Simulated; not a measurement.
Band offsets of AgBr less AgCl at a (001) junction, both in the rock salt type on the lattice of AgCl, plain interfaces, from a 6/6 superlattice relaxed at PBE. Every level ran on that geometry; hybrids on coarser meshes.

Levels used, each named beside its values: PBE (plane waves to 420 eV, PAW); HSE06 (plane waves to 420 eV, PAW); HSE06 with spin-orbit coupling (plane waves to 420 eV, PAW). Geometries and values that name no level are of the first. Values not marked SOC have no spin–orbit coupling; PBE gaps are too small against experiment. Its k-point mesh 6×6×1, Fermi–Dirac width 0.01 eV. HSE06 ran on meshes of its own (5×5×4, 4×4×1, 4×4×3); its edges and gaps are taken over the mesh and over extra points off it, mostly where PBE has its edges.

```tsv
level	valence offset (eV)	conduction offset (eV)	alignment
PBE	+0.30	-0.21	type I
HSE06 edges, PBE line-up	…	…	…
HSE06	…	…	–
HSE06+SOC	…	…	…
```

Task: Fill in the missing entries.

Result: 
- HSE06 edges, PBE line-up, valence offset (eV): +0.45
- HSE06 edges, PBE line-up, conduction offset (eV): -0.24
- HSE06 edges, PBE line-up, alignment: type I
- HSE06, valence offset (eV): +0.47
- HSE06, conduction offset (eV): -0.22
- HSE06+SOC, valence offset (eV): +0.46
- HSE06+SOC, conduction offset (eV): -0.22
- HSE06+SOC, alignment: type I

Against the last row, PBE's valence offset differs by -0.16 eV and its conduction offset by +0.01 eV (PBE less that row).
